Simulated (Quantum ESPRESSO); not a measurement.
# A self-consistent single point of PAuS (Pbca, 24 atoms in the cell) with Quantum ESPRESSO

Method: PBEsol, GBRV 1.5 ultrasoft (PBESOL) pseudopotentials (plane waves; Quantum ESPRESSO).

Input:

```fortran
&CONTROL
    calculation = 'scf'
    outdir = './tmp/'
    pseudo_dir = './'
    verbosity = 'high'
    tprnfor = .true.
    tstress = .true.
/
&SYSTEM
    ibrav = 0
    celldm(1) = 10.6925617419
    nat = 24
    ntyp = 3
    ecutwfc = 40
    ecutrho = 320
    occupations = 'fixed'
    nbnd = 92
/
&ELECTRONS
    conv_thr = 1.0d-10
    mixing_beta = 0.7
/
ATOMIC_SPECIES
P     30.9738  p_pbesol_v1.5.uspp.F.UPF
S     32.0600  s_pbesol_v1.4.uspp.F.UPF
Au   196.9666  au_pbesol_v1.uspp.F.UPF
CELL_PARAMETERS {alat}
   1.0000000000     0.0000000000     0.0000000000
   0.0000000000     1.0071506081     0.0000000000
   0.0000000000     0.0000000000     2.9405612326
ATOMIC_POSITIONS {alat}
P     0.1009500000    0.0748917192    0.5015715295
P     0.8990500000    0.9322588889    2.4389897032
P     0.3990500000    0.9322588889    1.9718521458
P     0.6009500000    0.0748917192    0.9687090869
P     0.6009500000    0.4286835849    2.4389897032
P     0.3990500000    0.5784670233    0.5015715295
P     0.8990500000    0.5784670233    0.9687090869
P     0.1009500000    0.4286835849    1.9718521458
S     0.5977100000    0.7246146480    1.7284912981
S     0.4022900000    0.2825359601    1.2120699345
S     0.9022900000    0.2825359601    0.2582106818
S     0.0977100000    0.7246146480    2.6823505508
S     0.0977100000    0.7861112642    1.2120699345
S     0.9022900000    0.2210393440    1.7284912981
S     0.4022900000    0.2210393440    2.6823505508
S     0.5977100000    0.7861112642    0.2582106818
Au    0.9928000000    0.1827172633    1.0921244418
Au    0.0072000000    0.8244333448    1.8484367908
Au    0.5072000000    0.8244333448    2.5624050581
Au    0.4928000000    0.1827172633    0.3781561745
Au    0.4928000000    0.3208580407    1.8484367908
Au    0.5072000000    0.6862925674    1.0921244418
Au    0.0072000000    0.6862925674    0.3781561745
Au    0.9928000000    0.3208580407    2.5624050581
K_POINTS {automatic}
3 3 1  1 1 1
```

Log, with long lists cut:

```
     Message from routine setup:
     using ibrav=0 with symmetry is DISCOURAGED, use correct ibrav instead
     G-vector sticks info
     --------------------
     sticks:   dense  smooth     PW     G-vecs:    dense   smooth      PW
     Sum        2941    1469    421               350151   123843   18903

     bravais-lattice index     =            0
     lattice parameter (alat)  =      10.6926  a.u.
     unit-cell volume          =    3620.5116 (a.u.)^3
     number of atoms/cell      =           24
     number of atomic types    =            3
     number of electrons       =       176.00
     number of Kohn-Sham states=           92
     kinetic-energy cutoff     =      40.0000  Ry
     charge density cutoff     =     320.0000  Ry
     scf convergence threshold =      1.0E-10
     mixing beta               =       0.7000
     number of iterations used =            8  plain     mixing
     Exchange-correlation= SLA  PW   PSX  PSC
                           (   1   4  10   8   0   0   0)

     crystal axes: (cart. coord. in units of alat)
               a(1) = (   1.000000   0.000000   0.000000 )
               a(2) = (   0.000000   1.007151   0.000000 )
               a(3) = (   0.000000   0.000000   2.940561 )

     reciprocal axes: (cart. coord. in units 2 pi/alat)
               b(1) = (  1.000000  0.000000  0.000000 )
               b(2) = (  0.000000  0.992900  0.000000 )
               b(3) = (  0.000000  0.000000  0.340071 )

     ./p_pbesol_v1.5.uspp.F.UPF
     Pseudo is Ultrasoft + core correction, Zval =  5.0
     Using radial grid of  903 points,  6 beta functions with:
     Q(r) pseudized with  8 coefficients,  rinner =    1.300   1.300   1.300
                                                       1.300   1.300

     ./s_pbesol_v1.4.uspp.F.UPF
     Pseudo is Ultrasoft + core correction, Zval =  6.0
     Using radial grid of  907 points,  6 beta functions with:
   [... lines left out ...]
        17        Au     tau(  17) = (  0.9928000  0.1814200  0.3714000  )
        18        Au     tau(  18) = (  0.0072000  0.8185800  0.6286000  )
        19        Au     tau(  19) = (  0.5072000  0.8185800  0.8714000  )
        20        Au     tau(  20) = (  0.4928000  0.1814200  0.1286000  )
        21        Au     tau(  21) = (  0.4928000  0.3185800  0.6286000  )
        22        Au     tau(  22) = (  0.5072000  0.6814200  0.3714000  )
        23        Au     tau(  23) = (  0.0072000  0.6814200  0.1286000  )
        24        Au     tau(  24) = (  0.9928000  0.3185800  0.8714000  )

     number of k points=     4
                       cart. coord. in units 2pi/alat
        k(    1) = (   0.1666667   0.1654834  -0.1700356), wk =   0.8888889
        k(    2) = (   0.1666667  -0.4964501  -0.1700356), wk =   0.4444444
        k(    3) = (  -0.5000000   0.1654834  -0.1700356), wk =   0.4444444
        k(    4) = (  -0.5000000  -0.4964501  -0.1700356), wk =   0.2222222

     Dense  grid:   350151 G-vectors     FFT dimensions: (  64,  64, 180)

     Smooth grid:   123843 G-vectors     FFT dimensions: (  48,  48, 128)

     Initial potential from superposition of free atoms

     starting charge     175.9976, renormalised to     176.0000
     Self-consistent Calculation

     iteration #  1     ecut=    40.00 Ry     beta= 0.70
     Davidson diagonalization with overlap

---- Real-time Memory Report at c_bands before calling an iterative solver
          2102 MiB given to the printing process from OS
           385 MiB allocation reported by mallinfo(arena+hblkhd)
------------------
     ethr =  1.00E-02,  avg # of iterations =  2.0

     total energy              =   -1232.07491659 Ry
     estimated scf accuracy    <       3.22350875 Ry

     iteration #  2     ecut=    40.00 Ry     beta= 0.70
     Davidson diagonalization with overlap

---- Real-time Memory Report at c_bands before calling an iterative solver
          2353 MiB given to the printing process from OS
           433 MiB allocation reported by mallinfo(arena+hblkhd)
------------------
     ethr =  1.83E-03,  avg # of iterations =  5.2

     total energy              =   -1232.82341638 Ry
     estimated scf accuracy    <       7.11372467 Ry

     iteration #  3     ecut=    40.00 Ry     beta= 0.70
   [... lines left out ...]
------------------
     ethr =  1.83E-03,  avg # of iterations =  3.5

     total energy              =   -1233.88246672 Ry
     estimated scf accuracy    <       0.29247605 Ry

   [... 12 blocks of this kind left out ...]

     iteration # 16     ecut=    40.00 Ry     beta= 0.70
     Davidson diagonalization with overlap

---- Real-time Memory Report at c_bands before calling an iterative solver
          2387 MiB given to the printing process from OS
           463 MiB allocation reported by mallinfo(arena+hblkhd)
------------------
     ethr =  2.66E-13,  avg # of iterations =  4.5

     total energy              =   -1234.00680673 Ry
     estimated scf accuracy    <          1.1E-10 Ry

     iteration # 17     ecut=    40.00 Ry     beta= 0.70
     Davidson diagonalization with overlap

---- Real-time Memory Report at c_bands before calling an iterative solver
          2387 MiB given to the printing process from OS
           463 MiB allocation reported by mallinfo(arena+hblkhd)
------------------
     ethr =  1.00E-13,  avg # of iterations =  3.0
     End of self-consistent calculation

          k = 0.1667 0.1655-0.1700 ( 15470 PWs)   bands (ev):

    -7.7827  -7.7827  -7.6608  -7.6608  -7.0639  -7.0639  -7.0512  -7.0512
    -3.3100  -3.3100  -3.0974  -3.0974  -2.7931  -2.7931  -2.6679  -2.6679
     0.2645   0.2645   0.2873   0.2873   0.3943   0.3943   0.4458   0.4458
     0.6914   0.6914   0.7773   0.7773   1.1812   1.1812   1.3379   1.3379
     1.6868   1.6868   1.7494   1.7494   1.8586   1.8586   2.0170   2.0170
     2.0942   2.0942   2.1386   2.1386   2.2634   2.2634   2.3303   2.3303
     2.4170   2.4170   2.4475   2.4475   2.6591   2.6591   2.7093   2.7093
     3.0140   3.0140   3.0979   3.0979   3.1976   3.1976   3.3260   3.3260
     3.4693   3.4693   3.6269   3.6269   3.8608   3.8608   4.0142   4.0142
     4.1539   4.1539   4.3118   4.3118   4.4584   4.4584   4.6215   4.6215
     5.2412   5.2412   5.4001   5.4001   6.0490   6.0490   6.3944   6.3944
     8.1234   8.1234   8.3413   8.3414

     occupation numbers
     1.0000   1.0000   1.0000   1.0000   1.0000   1.0000   1.0000   1.0000
     1.0000   1.0000   1.0000   1.0000   1.0000   1.0000   1.0000   1.0000
     1.0000   1.0000   1.0000   1.0000   1.0000   1.0000   1.0000   1.0000
     1.0000   1.0000   1.0000   1.0000   1.0000   1.0000   1.0000   1.0000
     1.0000   1.0000   1.0000   1.0000   1.0000   1.0000   1.0000   1.0000
     1.0000   1.0000   1.0000   1.0000   1.0000   1.0000   1.0000   1.0000
     1.0000   1.0000   1.0000   1.0000   1.0000   1.0000   1.0000   1.0000
     1.0000   1.0000   1.0000   1.0000   1.0000   1.0000   1.0000   1.0000
     1.0000   1.0000   1.0000   1.0000   1.0000   1.0000   1.0000   1.0000
     1.0000   1.0000   1.0000   1.0000   1.0000   1.0000   1.0000   1.0000
     1.0000   1.0000   1.0000   1.0000   1.0000   1.0000   1.0000   1.0000
     0.0000   0.0000   0.0000   0.0000

          k = 0.1667-0.4965-0.1700 ( 15468 PWs)   bands (ev):

    -7.3401  -7.3401  -7.3401  -7.3401  -7.2608  -7.2608  -7.2608  -7.2608
    -3.4109  -3.4109  -3.4109  -3.4109  -3.2526  -3.2526  -3.2526  -3.2526
     0.1268   0.1268   0.1268   0.1268   0.1872   0.1872   0.1872   0.1872
   [... lines left out ...]
     highest occupied, lowest unoccupied level (ev):     6.6115    7.5206
!    total energy              =   -1234.00680673 Ry
   [... lines left out ...]
     atom   12 type  2   force =     0.00988470   -0.00862471    0.00087007
     atom   13 type  2   force =     0.00988470    0.00862471    0.00087007
     atom   14 type  2   force =    -0.00988470   -0.00862471   -0.00087007
     atom   15 type  2   force =    -0.00988470   -0.00862471    0.00087007
     atom   16 type  2   force =     0.00988470    0.00862471   -0.00087007
     atom   17 type  3   force =     0.00057073   -0.00042968   -0.00300833
     atom   18 type  3   force =    -0.00057073    0.00042968    0.00300833
     atom   19 type  3   force =    -0.00057073    0.00042968   -0.00300833
     atom   20 type  3   force =     0.00057073   -0.00042968    0.00300833
     atom   21 type  3   force =     0.00057073    0.00042968    0.00300833
     atom   22 type  3   force =    -0.00057073   -0.00042968   -0.00300833
     atom   23 type  3   force =    -0.00057073   -0.00042968    0.00300833
     atom   24 type  3   force =     0.00057073    0.00042968   -0.00300833

     Total force =     0.050458     Total SCF correction =     0.000007

          total   stress  (Ry/bohr**3)                   (kbar)     P=      -35.35
  -0.00030426   0.00000000   0.00000000          -44.76        0.00        0.00
   0.00000000  -0.00030765   0.00000000            0.00      -45.26        0.00
   0.00000000   0.00000000  -0.00010901            0.00        0.00      -16.04

   JOB DONE.
```

The run converged in 17 iterations.

The starting cell comes from a database of computed structures (which also holds hypothetical and non-ambient phases and stackings), without a prior relaxation at this level. Spin-orbit coupling is off. With a pressure of about -4 GPa the cell is away from its equilibrium volume at this level. Another mesh or the band path of this cell gives a smaller gap, so this value is not converged in the mesh.

Cost on one core of a shared machine: roughly 9 min.
